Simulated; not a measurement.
One thermal frame of CoSi2 (fluorite type), cell Co32Si64, begun in the crystal structure [in the run: it stayed crystalline; mean temperature 1511 K (target 1470 K); density 4.71 g/cm³, volume +5 % from the start crystal's], 1470 K, computed (plane waves, PAW) at several levels on the same positions and k-sampling (one point, (1/4, 1/4, 1/4)); no spin polarisation or spin-orbit coupling.

The frame comes from MD with PBE. The base level is PBE (cutoff 420 eV), whose static pressure on this k-sampling is -0.8 GPa. On the run's last frame a denser k-mesh moved the forces by 0.036 eV/Å rms, the static pressure by 0.02 GPa and the free energy by 3 meV/atom, which is about how far such values are converged. That check is the base level's. Differences between levels on one k-sampling err less than the absolute values. Cutoffs of the other levels: 500 eV for r2SCAN, the files' default (420 eV for most) otherwise. Volume per atom 13.53 Å³.

```csv
level,static pressure less the base's (GPa),rms force change from the base (eV/Å),cost
PBE,0,0,(base)
r2SCAN,[?],[?],(not compared)
```

Problem. What belongs in the gaps?

Solution. 
- r2SCAN, static pressure less the base's (GPa): -4.4
- r2SCAN, rms force change from the base (eV/Å): 0.06

The program is an electronic-structure code.
